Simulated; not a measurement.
System: ReB2 (P6₃/mmc, No. 194). Method: PBE-D4 (plane waves, PAW).

Numerical settings: plane-wave cutoff 500 eV, no spin polarisation, scalar-relativistic PAW data made under PBE.

Computed at the level's own relaxed cell.

**Question.** Predict the volume per atom, lattice constant a and lattice parameter c.

**Answer.** 
volume per atom: 8.98 Å³/atom
lattice constant a: 2.888 Å
lattice parameter c: 7.458 Å

Spin–orbit coupling is not included.

Computed values are for the static lattice.

Computing time: very roughly 30 core-seconds.
